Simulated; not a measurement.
Consider this model of liquid or glassy (it is in mid-quench) Si24O48Al. The frame is taken from the quench, at a set temperature of 2537 K (mean kinetic temperature of the ramp that ends there 2868 K), run with the CHGNet potential and a short-range wall. O atoms were pushed apart under 1.9 Å during the dynamics, to hinder bonds among them. The volume is set by the preparation, not predicted. It is a model cell: composition and starting density were chosen by hand, and all elements were melted together. Formal charges leave 3 electrons over. Levels lie close to the Fermi energy in this frame, and no moments were tried. The stretch lasted under a few ps.

```
AlO48Si24
1.0
   10.31124     0.00000     0.00000
    0.00000    10.31124     0.00000
    0.00000     0.00000    10.31124
Si O Al
24 48 1
Cartesian
  2.07477   4.18289   1.47647
  3.43559   8.32421   3.30383
  4.20682   5.87856   5.15378
  9.54570   2.49080   1.49193
  8.70578   6.08388   4.40780
  2.72714   2.22637   7.98922
  1.40476   6.84223   2.40822
 10.15876   1.76237   9.04715
  6.41475   1.40184   4.20112
  7.35137   5.06711   2.20615
  8.97828   9.29462   8.54436
  7.22563   6.41487   9.02951
  1.25209   4.56751   9.12789
  8.98108  10.25960   3.34502
  6.77572   3.37069   8.49985
  6.92171   4.11412   5.78456
  0.19723   7.23269   9.19798
  9.62476   8.74715   5.60911
  4.55090   7.51925   7.73397
  7.66865   8.36069   0.97965
  5.05847   1.95584   9.98644
  4.37957  10.28241   6.01558
  4.80393   3.14296   2.35474
  4.56714   9.08990   0.38837
  7.67931   0.56843   3.75327
  5.17681   1.72482   3.09333
 10.21749   5.75636   4.87727
  2.31018   3.96229  10.17718
  7.08010   6.60482   0.60751
  0.88196   8.23184   5.99761
  9.67102   1.32533   2.55568
  9.14543   0.83121   8.37548
  6.14832   8.97343   1.37903
  5.94163   4.52176   2.25014
  3.54972   9.72557   4.52257
  6.10951   7.08606   8.18688
  4.92911   8.89332   6.92158
 10.14748   3.80994   8.67070
  5.46568   0.77167   5.42933
  8.42496   6.18290   2.78038
  0.60883   3.70483   1.75218
  1.10699   6.12194   8.34186
  2.60879   5.29443   5.33851
  8.97567   8.68250   2.07078
  3.25141   3.47196   2.60811
  0.75014   7.23568   0.62911
  9.89240   9.68432   4.33861
  9.15382   1.57128   0.30072
  7.40910   4.88152   8.99821
  3.70951   7.88809   9.24386
  0.06054   8.62253   8.47579
  3.45159   1.00539   7.09828
  4.46349   7.07177   4.20056
  6.50373   3.26049   7.01407
  8.95863   6.62523   9.23218
  3.30491   8.96418   1.92426
  2.36709   5.61749   2.39452
  7.63984   5.60633   5.73050
  8.23834   9.26511   9.91715
  4.00190   2.66402   8.89157
  1.46951   1.41244   8.54436
  5.37661   4.61135   4.88293
  1.96543   3.85860   7.87868
  8.72742   7.76219   4.80202
  5.38564   2.66493   0.89549
  6.63923   2.07808   9.35088
  3.84725   6.19965   7.08086
  8.61116   9.00748   6.90292
  6.72388   2.81581   4.66485
  1.86497   7.87160   3.63538
  4.24274   0.19404   9.96985
  8.24503   3.66201   1.38337
  1.33803   6.48046   5.65249
```

Level of theory: PBE, scalar-relativistic without spin-orbit coupling (plane waves to 420 eV, PAW). Sampling: the zone centre alone; Fermi-Dirac width 0.1 eV; no spin polarisation, though the count of electrons is odd. One k-point is coarse where levels lie close to the Fermi energy, as here: forces can move by some tenths of an eV/Å on a denser mesh.

What static pressure (without the ions' kinetic part) does the frame have on this sampling and cutoff?

-14.2 kbar

Which atoms bear the largest forces, and how large is the r.m.s. force component?

Si21 (10.71 eV/Å along [-0.30, -0.58, -0.76]), Si14 (9.82 eV/Å along [0.18, 0.04, -0.98]), Si2 (9.06 eV/Å along [0.13, 0.20, 0.97]), Si22 (8.89 eV/Å along [-0.80, -0.57, 0.19]), Si16 (8.25 eV/Å along [-0.41, 0.21, -0.89]), O39 (7.84 eV/Å along [0.85, 0.42, -0.32]), O49 (6.85 eV/Å along [-0.27, -0.94, -0.21]), Si3 (6.80 eV/Å along [-0.31, -0.74, 0.59]). The r.m.s. component is 2.74 eV/Å.
